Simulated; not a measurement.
Consider NaCl in the rock salt structure (space group Fm-3m, No. 225).

```yaml
crystal:
  lattice:
    - [0.00000, 2.84777, 2.84777]
    - [2.84777, 0.00000, 2.84777]
    - [2.84777, 2.84777, 0.00000]
  atoms:
    - { symbol: Na, position: [0.00000, 0.00000, 0.00000] }
    - { symbol: Cl, position: [0.50000, 0.50000, 0.50000] }
```

Cartesian axes are those of the cell as printed.

All numbers come from DFT with PBE, PAW potentials and a 420 eV plane-wave cutoff, no spin-orbit coupling.

Strains are applied to the cell and any free atomic positions relax.

One change was made to it. Results:

| quantity | base | after |
|---|---|---|
| gap character | direct at Γ | direct at Γ |
| electron mass | 0.40 mₑ (at Γ) | 0.40 mₑ (at Γ) |
| energy relative to the base (free energy F) | 0 meV/atom | +0.3 meV/atom |
| band gap | 5.00 eV | 4.95 eV |

Q: Name the change that was made.
A) uniaxial strain ε_zz = +2.50 %
B) uniaxial strain ε_zz = −2.00 %
C) uniaxial strain ε_zz = +1.00 %

A: C, uniaxial strain ε_zz = +1.00 %. For comparison, the band gap in the other runs: uniaxial strain ε_zz = +2.50 % gives 4.89 eV; uniaxial strain ε_zz = −2.00 % gives 5.07 eV.

Masses are band curvatures over ±0.01 Å⁻¹ around the edge. Whether these cells are dynamically stable was not tested. Labels are those of the standard path for the cell's own space group.
